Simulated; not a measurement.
Consider O-vacancy pair (O on one host C site, one C site vacant) in 3C silicon carbide, charge state +2. Calculation: PBE, PAW (plane waves to 420 eV).

Input file:

Input:
```yaml
crystal:
  lattice:
    - [8.76, 0.0, 0.0]
    - [0.0, 8.76, 0.0]
    - [0.0, 0.0, 8.76]
  atoms:
    - { symbol: Si, position: [-0.0009339, -0.0011877, -0.0004242] }
    - { symbol: Si, position: [-0.0103028, -0.0097333, 0.5109445] }
    - { symbol: Si, position: [-0.0022422, 0.5118168, -0.0094833] }
    - { symbol: Si, position: [-0.0013128, 0.5012238, 0.5023409] }
    - { symbol: Si, position: [0.5008417, -0.0008186, -0.0006031] }
    - { symbol: Si, position: [0.501557, -0.0003628, 0.5011622] }
    - { symbol: Si, position: [0.5009398, 0.5002121, 0.0012958] }
    - { symbol: Si, position: [0.5012573, 0.5011913, 0.5015732] }
    - { symbol: O, position: [0.1254547, 0.120692, 0.3804679] }
    - { symbol: C, position: [0.1235633, 0.1247216, 0.8751382] }
    - { symbol: C, position: [0.1228695, 0.6257642, 0.3764494] }
    - { symbol: C, position: [0.1255031, 0.6251366, 0.8755008] }
    - { symbol: C, position: [0.6243322, 0.1255864, 0.3758462] }
    - { symbol: C, position: [0.6244057, 0.1254516, 0.8763423] }
    - { symbol: C, position: [0.6247511, 0.6245592, 0.3754553] }
    - { symbol: C, position: [0.6240473, 0.6253212, 0.8761798] }
    - { symbol: Si, position: [0.0001543, 0.267438, 0.2408931] }
    - { symbol: Si, position: [-0.0010624, 0.2504572, 0.7510497] }
    - { symbol: Si, position: [-0.0015537, 0.7501735, 0.2507418] }
    - { symbol: Si, position: [-0.0017268, 0.749981, 0.751156] }
    - { symbol: Si, position: [0.5021907, 0.2506863, 0.2503013] }
    - { symbol: Si, position: [0.5013151, 0.2498918, 0.7510028] }
    - { symbol: Si, position: [0.5015435, 0.7500179, 0.251446] }
    - { symbol: Si, position: [0.499154, 0.7499885, 0.7509248] }
    - { symbol: C, position: [0.1238898, 0.3738659, 0.6245577] }
    - { symbol: C, position: [0.1236711, 0.8763974, 0.1272789] }
    - { symbol: C, position: [0.1249876, 0.8762728, 0.6247081] }
    - { symbol: C, position: [0.6245881, 0.3754022, 0.1257301] }
    - { symbol: C, position: [0.6243237, 0.3750687, 0.6255211] }
    - { symbol: C, position: [0.6240728, 0.8755331, 0.1262685] }
    - { symbol: C, position: [0.6244419, 0.8749234, 0.6258283] }
    - { symbol: Si, position: [0.2579104, -0.0102062, 0.2430524] }
    - { symbol: Si, position: [0.2505344, -0.0013368, 0.7516317] }
    - { symbol: Si, position: [0.2486667, 0.5105429, 0.2610298] }
    - { symbol: Si, position: [0.2498098, 0.5008469, 0.7501042] }
    - { symbol: Si, position: [0.7474115, -0.0003629, 0.2515732] }
    - { symbol: Si, position: [0.7481219, -0.0001623, 0.7517314] }
    - { symbol: Si, position: [0.7479879, 0.5003795, 0.2503853] }
    - { symbol: Si, position: [0.7479818, 0.5010375, 0.750234] }
    - { symbol: C, position: [0.3728279, 0.1256093, 0.1281559] }
    - { symbol: C, position: [0.3736234, 0.1242884, 0.6249808] }
    - { symbol: C, position: [0.3744005, 0.6259117, 0.1247095] }
    - { symbol: C, position: [0.3743206, 0.6244103, 0.6255307] }
    - { symbol: C, position: [0.8756205, 0.1244129, 0.1264867] }
    - { symbol: C, position: [0.8755649, 0.1256743, 0.624601] }
    - { symbol: C, position: [0.8732603, 0.6262899, 0.1267737] }
    - { symbol: C, position: [0.8745666, 0.6250364, 0.626113] }
    - { symbol: Si, position: [0.2572927, 0.2461486, -0.0050322] }
    - { symbol: Si, position: [0.2578528, 0.258028, 0.5110225] }
    - { symbol: Si, position: [0.2492733, 0.7507616, 0.0001741] }
    - { symbol: Si, position: [0.2503445, 0.7489186, 0.5024662] }
    - { symbol: Si, position: [0.7476339, 0.250174, 0.0008159] }
    - { symbol: Si, position: [0.7478192, 0.2496506, 0.5014612] }
    - { symbol: Si, position: [0.7478629, 0.7518573, -0.0004393] }
    - { symbol: Si, position: [0.748396, 0.7489035, 0.5014841] }
    - { symbol: C, position: [0.3727987, 0.3728422, 0.3750809] }
    - { symbol: C, position: [0.3747187, 0.3764381, 0.8755765] }
    - { symbol: C, position: [0.373437, 0.8757149, 0.3769832] }
    - { symbol: C, position: [0.3740362, 0.8750921, 0.8763415] }
    - { symbol: C, position: [0.8759522, 0.374229, 0.3761171] }
    - { symbol: C, position: [0.8733206, 0.3737759, 0.8751842] }
    - { symbol: C, position: [0.8753462, 0.8765448, 0.3757293] }
    - { symbol: C, position: [0.8747213, 0.8754028, 0.8755613] }
  symmetry: { detect: false }
basis:
  ecutwfc: 420
  ecutrho_ratio: 4
  xc_grid: 2
kpoints:
  mp_grid: { grid: [2, 2, 2], shift: [0.5, 0.5, 0.5] }
hamiltonian:
  xc: pbe
  dispersion: none
  pseudopotentials: { kind: paw }
total_charge: 2
scf:
  occupations: { method: fermi_dirac, width: 0.01 }
  n_extra_bands: 14
  lower_state_search: "off"
relax:
  f_tol: 0.025
  max_steps: 70
  adjacent_minimum: "off"
  escape_saddle: false
output:
  forces: true
```

Output (shortened: later set-up and iteration lines, positions, band rows, forces cut):

```
Relaxation: its limit of steps is 70 (relax.max_steps)
WARN dft: RAYON_NUM_THREADS=4 ignored (pool sized by the plan → 4); use --threads N
Pseudopotentials: kind: paw
Pseudopotential: Si, paw, valence charge 4
Pseudopotential: O, paw, valence charge 6
Pseudopotential: C, paw, valence charge 4
Functional definition: PBE
Crystal: 63 atoms, lattice volume = 672.221 Å³
Basis set: ecut = 420 eV, 13205 PW (Γ), exchange–correlation on 120×120×120 points (8 copies of the dense FFT grid, shifted against one another)
Bands: 140, of which v1, the nominal top of the filled ones, is band 126 counted from 1 (125 counted from 0)
Symmetry: 1 space group operations
k-points: 4 of 8 (time reversal used)
Initial density: superposition of atomic densities (neutral atoms scaled as one to the charged cell's electrons …
Initial wavefunctions: pseudopotential atomic-orbital guess
Eigensolver: davidson
Functional: x = pbe(κ = 0.804, μ = 0.2195149727645171), c = pbe(β = 0.06672455060314922)
SCF iter   1: F=—  HF=-28470.397768 eV  |F-HF|=—  |Δ(HF+E_count)|=         —  Δρ=7.81e-3  dr2=1.59e0  ethr=1.77e-3  ⟨swp⟩=7.2  Hψ=2904  notcnv=0
all-band conjugate gradients solve this SCF's bands
preconditioner: auto → Resta (q_TF=auto, 2.317 Å⁻¹)
SCF iter   2: F=—  HF=-28470.142550 eV  |F-HF|=—  |Δ(HF+E_count)|=   2.55e-1  Δρ=3.07e-3  dr2=1.38e-1  ethr=6.30e-4  ⟨swp⟩=3.0  Hψ=1216  notcnv=0  defer=34
SCF iter   3: F=—  HF=-28470.119754 eV  |F-HF|=—  |Δ(HF+E_count)|=   2.28e-2  Δρ=1.44e-3  dr2=2.08e-2  ethr=5.49e-5  ⟨swp⟩=3.0  Hψ=1072  notcnv=0  defer=34
SCF iter   4: F=—  HF=-28470.116268 eV  |F-HF|=—  |Δ(HF+E_count)|=   3.49e-3  Δρ=6.93e-4  dr2=3.75e-3  ethr=8.26e-6  ⟨swp⟩=2.5  Hψ=1054  notcnv=0  defer=34
SCF iter   5: F=—  HF=-28470.115143 eV  |F-HF|=—  |Δ(HF+E_count)|=   1.12e-3  Δρ=2.09e-4  dr2=4.83e-4  ethr=1.49e-6  ⟨swp⟩=2.0  Hψ=1082  notcnv=0  defer=34
SCF iter   6: F=—  HF=-28470.115111 eV  |F-HF|=—  |Δ(HF+E_count)|=   3.23e-5  Δρ=7.25e-5  dr2=3.82e-5  ethr=1.92e-7  ⟨swp⟩=2.8  Hψ=849  notcnv=0  defer=34
SCF iter   7: F=-28470.115119 eV  HF=-28470.115120 eV  |F-HF|=3.90e-7  |Δ(HF+E_count)|=   8.62e-6  Δρ=1.91e-5  dr2=2.87e-6  ethr=6.20e-9  ⟨swp⟩=4.0  Hψ=1998  notcnv=0
SCF 1 converged in 7 iterations: F = -28470.115119 eV  dr2 = 2.87e-6
relax step   1: F+E_penalty+E_count = -28470.11511926 eV  Δ(F+E_penalty+E_count) = +0.000e0 eV  Δτ_max = 0.0000 Å  (7 SCF iters, dr2 threshold 1.56e-5 eV, accepted)
density extrapolation: transplant  |δρ|_rms = 7.448e-2 e/Å³  SAD shift = 1.944e-2 e/Å³
SCF 2 converged in 6 iterations: F = -28470.433270 eV  dr2 = 5.47e-6
relax step   2: F+E_penalty+E_count = -28470.43327046 eV  Δ(F+E_penalty+E_count) = -3.182e-1 eV  Δτ_max = 0.0754 Å  (6 SCF iters, dr2 threshold 1.00e-4 eV, accepted)
density extrapolation: transplant  |δρ|_rms = 7.443e-2 e/Å³  SAD shift = 3.238e-2 e/Å³
SCF 3 converged in 6 iterations: F = -28470.615223 eV  dr2 = 2.85e-6
relax step   3: F+E_penalty+E_count = -28470.61522256 eV  Δ(F+E_penalty+E_count) = -1.820e-1 eV  Δτ_max = 0.0992 Å  (6 SCF iters, dr2 threshold 3.71e-5 eV, accepted)
density extrapolation: transplant  |δρ|_rms = 7.443e-2 e/Å³  SAD shift = 4.481e-2 e/Å³
SCF 4 converged in 6 iterations: F = -28470.703670 eV  dr2 = 6.92e-6
relax step   4: F+E_penalty+E_count = -28470.70367038 eV  Δ(F+E_penalty+E_count) = -8.845e-2 eV  Δτ_max = 0.1848 Å  (6 SCF iters, dr2 threshold 1.00e-4 eV, accepted)
density extrapolation: transplant  |δρ|_rms = 7.447e-2 e/Å³  SAD shift = 1.345e-2 e/Å³
SCF 5 converged in 5 iterations: F = -28470.806129 eV  dr2 = 1.41e-5
relax step   5: F+E_penalty+E_count = -28470.80612894 eV  Δ(F+E_penalty+E_count) = -1.025e-1 eV  Δτ_max = 0.0661 Å  (5 SCF iters, dr2 threshold 1.00e-4 eV, accepted)
density extrapolation: transplant  |δρ|_rms = 7.454e-2 e/Å³  SAD shift = 1.977e-2 e/Å³
SCF 6 converged in 6 iterations: F = -28470.988167 eV  dr2 = 1.46e-5
relax step   6: F+E_penalty+E_count = -28470.98816726 eV  Δ(F+E_penalty+E_count) = -1.820e-1 eV  Δτ_max = 0.1938 Å  (6 SCF iters, dr2 threshold 4.54e-5 eV, accepted)
density extrapolation: transplant  |δρ|_rms = 7.468e-2 e/Å³  SAD shift = 1.413e-2 e/Å³
SCF 7 converged in 5 iterations: F = -28471.165348 eV  dr2 = 1.74e-5
relax step   7: F+E_penalty+E_count = -28471.16534767 eV  Δ(F+E_penalty+E_count) = -1.772e-1 eV  Δτ_max = 0.1950 Å  (5 SCF iters, dr2 threshold 1.00e-4 eV, accepted)
density extrapolation: transplant  |δρ|_rms = 7.484e-2 e/Å³  SAD shift = 1.501e-2 e/Å³
SCF 8 converged in 5 iterations: F = -28471.263795 eV  dr2 = 2.19e-5
relax step   8: F+E_penalty+E_count = -28471.26379542 eV  Δ(F+E_penalty+E_count) = -9.845e-2 eV  Δτ_max = 0.0657 Å  (5 SCF iters, dr2 threshold 1.00e-4 eV, accepted)
density extrapolation: transplant  |δρ|_rms = 7.482e-2 e/Å³  SAD shift = 1.346e-2 e/Å³
SCF 9 converged in 5 iterations: F = -28471.260412 eV  dr2 = 1.23e-5
relax step   9: F+E_penalty+E_count = -28471.26041204 eV  Δ(F+E_penalty+E_count) = +3.383e-3 eV  Δτ_max = 0.1486 Å  (5 SCF iters, dr2 threshold 4.80e-5 eV, rejected (line search))
density extrapolation: transplant  |δρ|_rms = 7.486e-2 e/Å³  SAD shift = 7.677e-3 e/Å³
SCF 10 converged in 8 iterations: F = -28471.324542 eV  dr2 = 8.57e-9
relax step  10: F+E_penalty+E_count = -28471.32454168 eV  Δ(F+E_penalty+E_count) = -6.075e-2 eV  Δτ_max = 0.0712 Å  (8 SCF iters, accepted)
density extrapolation: transplant  |δρ|_rms = 7.482e-2 e/Å³  SAD shift = 2.474e-3 e/Å³
SCF 11 converged in 5 iterations: F = -28471.327330 eV  dr2 = 4.15e-7
relax step  11: F+E_penalty+E_count = -28471.32732953 eV  Δ(F+E_penalty+E_count) = -2.788e-3 eV  Δτ_max = 0.0289 Å  (5 SCF iters, dr2 threshold 8.00e-7 eV, accepted)
density extrapolation: transplant  |δρ|_rms = 7.483e-2 e/Å³  SAD shift = 1.149e-3 e/Å³
SCF 12 converged in 5 iterations: F = -28471.329436 eV  dr2 = 3.56e-7
relax step  12: F+E_penalty+E_count = -28471.32943631 eV  Δ(F+E_penalty+E_count) = -2.107e-3 eV  Δτ_max = 0.0156 Å  (5 SCF iters, dr2 threshold 9.07e-7 eV, accepted)
density extrapolation: transplant  |δρ|_rms = 7.481e-2 e/Å³  SAD shift = 9.326e-4 e/Å³
SCF 13 converged in 6 iterations: F = -28471.329971 eV  dr2 = 1.05e-8
relax step  13: F+E_penalty+E_count = -28471.32997127 eV  Δ(F+E_penalty+E_count) = -5.350e-4 eV  Δτ_max = 0.0075 Å  (6 SCF iters, accepted)
SCF converged after 6 iterations
Free energy (F): -28471.329971 eV
Harris-Foulkes:  -28471.329971 eV  (|F-HF|=1.77e-9)
Internal energy: -28471.329971 eV  (E = F + TS)
E sigma→0 (E₀):  -28471.329971 eV
Fermi energy:    10.292358 eV
--- Per-component energies (eV) ---
  E_band       = 807.182826
  E_kinetic    = 4265.989883
  E_local      = -3731.691023  (includes V_loc(G=0)·N_el)
  E_nonlocal   = 1639.214684
  E_hartree    = 1186.904139
  E_xc         = -3317.829356
  E_vxc        = -3428.104672  (∫ρ·V_xc dr)
  E_paw        = -19541.256658  (= ΣΔE_a)
  E_vpaw       = -312.037690  (= ΣTr[D̂ρ^β])
  E_aug_tail   = 0.002838  (compensation charges beyond the density's cutoff)
  E_ewald      = -8972.664478
  E_smearing   = -0.000000  (= −TS)
  E_closure    = 0.000000  (closes the sum)
  E_deformation_potential = 35.170273  (in the stress; not in F)
  Σ components = -28471.329971   (vs F -28471.329971, Δ=0.00e0)
  [band-id]    e_kinetic+e_local+e_nonlocal+2·e_hartree+e_vxc+e_vpaw+e_augmentation_tail = 807.182299   (vs E_band 807.182826, Δ=-5.27e-4)
--- Band table ---
  band table: none
--- Relaxed structure (13 steps of the walk, 12 accepted, 0 SCFs on fresh bases) ---
```
